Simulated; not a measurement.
## Ni: tensor shear ε_xy = −0.93 %

The parent structure is Ni in the fcc (Cu type) structure (space group Fm-3m, No. 225; a = 3.521 Å; ferromagnetic; relaxed with 0.1 eV smearing). Axes: x, y, z lie along the cube axes.

Now apply this change: tensor shear ε_xy = −0.93 % (engineering shear γ = -0.0186); the atoms relax in the strained cell.

All numbers come from PBE, no SOC. Γ-centred 32×32×32 mesh, Fermi–Dirac width 0.1 eV.

| quantity | base | changed | shift |
|---|---|---|---|
| volume per atom | 10.91 Å³ | 10.91 Å³ | 0.00 Å³ |
| space group | Fm-3m (No. 225) | Immm (No. 71) | – |
| shortest interatomic distance | 2.489 Å | 2.466 Å | -0.023 Å |
| energy relative to the base (free energy F) | 0 meV/atom | +1.5 meV/atom | +1.5 meV/atom |
| pressure (mean of the normal stresses, compression positive) | 0.0 GPa | 0.1 GPa | +0.1 GPa |
| band gap | zero | zero | – |
| magnetic state | ferromagnetic | ferromagnetic | – |
| stress (xx, yy, zz, yz, xz, xy; compression positive) | – | (0.1, 0.1, 0.0, 0.0, 0.0, 2.4) GPa | – |

Final structure:

```
Ni
1.0
   -0.01637     1.76032     1.76032
    1.76032    -0.01637     1.76032
    1.74395     1.74395     0.00000
Ni
1
Cartesian
  0.00000   0.00000   0.00000
```

The magnetic state is the one reached from the starting moments; the real material's order can differ, and small cells can't hold many antiferromagnetic ones. Stability against distortions was not tested.
